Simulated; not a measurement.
Hypothetical R-3m PdI2, stacking variants

Base system: PdI$_{2}$ in the CdCl2 type structure (space group R-3m, No. 166; a = 3.933 Å, c = 17.468 Å (hexagonal axes); a hypothetical phase, not in the database extracts checked; layered, stacked along the Cartesian z axis).

Each stacking is fully relaxed; a/√3 is a third of the long diagonal of a hexagonal layer's cell, and shifts in brackets are in units of the in-plane vectors.

Computed with plane-wave PAW DFT at the PBEsol-D3(BJ) level (unnamed code 420 eV), spin-orbit coupling left out.

Notes on the quantities. energy relative to the base: σ→0; to 0.01 eV only: unlike meshes or grids.

| change | shortest interatomic distance | density | energy relative to the base |
|---|---|---|---|
| base | 2.746 Å | 7.67 g/cm³ | 0.00 eV/atom |
| two layers a cell, second shifted by a/√3 one way, start P-3m1 | 2.744 Å | 7.25 g/cm³ | +0.04 eV/atom |
| two layers a cell, second turned by 180° and not shifted, start P6_3/mmc | 2.744 Å | 6.90 g/cm³ | +0.08 eV/atom |
| one layer a cell, next layer shifted by a/√3 one way, start R-3m | 2.746 Å | 6.89 g/cm³ | +0.08 eV/atom |
| two layers a cell, second turned by 180° and shifted by a/√3 one way, start P6_3mc | 2.726 Å | 7.69 g/cm³ | 0.00 eV/atom |
| one layer a cell, next layer not shifted, start P-3m1 | 2.758 Å | 7.74 g/cm³ | 0.00 eV/atom |

Whether these cells are dynamically stable was not tested. All final runs are without spin polarisation. PdI2 has a high density of states at the Fermi level and may be magnetic at this level.
